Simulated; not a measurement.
# Response to strain in CdSe

The parent structure is CdSe in the zinc blende structure (space group F-43m, No. 216; a = 6.1963 Å). Axes: x, y, z lie along the cube axes.

Strains are applied to the cell and any free atomic positions relax; under biaxial strain the out-of-plane vector relaxes too.

All numbers come from PBE, without spin-orbit coupling.

Notes on the quantities. energy relative to the base: free energy F; pressure: mean of the normal stresses, compression positive.

| change | energy relative to the base | pressure | electron mass |
|---|---|---|---|
| base | 0 meV/atom | -0.01 GPa | 0.052 mₑ (at Γ) |
| biaxial strain −1.42 %, plane normal [110], relaxed out of plane | +2.7 meV/atom | 0.67 GPa | 0.058 mₑ out of plane, 0.053 mₑ in plane (at Γ) |
| isotropic strain −0.30 % | +0.3 meV/atom | 0.41 GPa | 0.053 mₑ (at Γ) |
| isotropic strain +1.46 % | +7.6 meV/atom | -1.76 GPa | 0.045 mₑ (at Γ) |
| uniaxial strain ε_zz = −0.14 % | 0.0 meV/atom | 0.06 GPa | 0.052 mₑ (at Γ) |
| tensor shear ε_xz = +3.38 % | +9.2 meV/atom | -0.02 GPa | – |

The levels and masses belong to the bands next to the band gap. Effective masses come from finite differences of ±0.01 Å⁻¹. Whether these cells are dynamically stable was not tested.
